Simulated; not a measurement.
The reference is TiTe$_{2}$ in the CdI2 type structure (space group P-3m1, No. 164; a = 3.6178 Å, c = 6.2248 Å; layered, stacked along the Cartesian z axis). Axes: x lies along a and z along c of the hexagonal cell.

Method: PBEsol-D3(BJ) (plane waves to 420 eV, PAW, scalar-relativistic without spin-orbit coupling).

Before the change:

* **Shortest interatomic distance**: 2.712 Å
* **Band gap**: zero
* **Pressure**: 0.0 GPa

Modification: tensor shear ε_xz = −0.65 % (engineering shear γ = -0.0130), atoms relaxed at fixed cell.

**Question.** Estimate the effect on the energy relative to the base.

**Answer.** The energy goes up by 0.5 meV/atom.

**Question.** Estimate the effect on the shortest interatomic distance.

**Answer.** The shortest interatomic distance drops by 0.004 Å, from 2.712 Å to 2.708 Å.

**Question.** Estimate the effect on the largest internal atomic displacement.

**Answer.** The largest internal atomic displacement is 0.016 Å.

**Question.** What happens to the band gap?

**Answer.** The band gap is still zero.

**Question.** What happens to the pressure?

**Answer.** The pressure (mean of the normal stresses, compression positive) is still 0.0 GPa.

Without a gap, meshes like the base's 15×15×8 leave anisotropic stresses uncertain by several tenths of a GPa, and small strain energies with them. The cells carry an imposed strain or load. Whether these cells are dynamically stable was not tested. The final runs are not spin-polarised.

The program is a quantum-chemistry and plane-wave code.
